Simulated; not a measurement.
We look at the energy of the reaction as written. Reaction: C (graphite) + 2 Ta (bcc) → cell A. Negative: the products are lower in energy.

Cell A: a sheet of composition Ta2C laid out as a (111) plane of TaC (rock salt, Fm-3m), 3 atoms, hexagonal cell of 3.14 Å (8.6 Å²), symmetry P-3m1 within 0.02 Å, 2.4 Å thick under 16 Å of vacuum, in-plane vectors held at the crystal's; planes from bottom to top: Ta | C | Ta; all atoms within 0.5 Å of the crystal's sites, in a cell too small to show a reconstruction; a model cell; spin state with PBE: run without spin, k-point mesh 11×11×1.
```
CELL_PARAMETERS angstrom
      3.14290     0.00000     0.00000
     -1.57145     2.72183     0.00000
      0.00000     0.00000    18.56617
ATOMIC_POSITIONS crystal
  Ta 0.33333 0.66667 0.56423
  C  0.00000 0.00000 0.50000
  Ta 0.66667 0.33333 0.43577
```

Reference: C (graphite, P6₃/mmc), 4 atoms in the cell, k-point mesh 18×18×6 on the run's own vectors. Conventional cell: a = b = 2.465 Å, c = 6.742 Å, α = β = 90.00°, γ = 120.00°.

Reference: Ta (bcc, Im-3m), 1 atom in the cell, k-point mesh 26×26×26 on the run's own vectors. Conventional cell: a = b = c = 3.2869 Å, α = β = γ = 90.00°.

Computed with an electronic-structure code (plane waves, PAW), the program's default PAW set, cutoff 420 eV. The structures are at rest with PBE+D3(BJ), within the held lattices; other levels are single points on them. Neutral cells; Fermi-Dirac smearing of at most 0.10 eV in the solids, energies taken to zero width. The lattices are those relaxed with PBE+D3(BJ) or held as stated, so at other levels the solids can be strained, which adds to the spread. A dispersion term (D3(BJ), or D4 for r2SCAN) was computed beside these levels and is taken off wherever the name lacks it. Nuclei at rest; no vibrational terms. Spin-orbit coupling is left out. Cell A has symmetry P-3m1 within 0.02 Å and got no random move, so less symmetric positions, which may lie lower, weren't tried.

Problem. What is the computed value (PBE)?

Solution. 1.06 eV, for C (graphite) + 2 Ta (bcc) → cell A.

Problem. What do the other levels give, and how wide is the spread?

Solution. 
```
Functional  value (eV)  less PBE
----------  ----------  --------
PBE+D3(BJ)        1.74      0.68
```

The levels shown span 0.68 eV, from PBE (1.06) to PBE+D3(BJ) (1.74).

The program is a code for electronic structure.
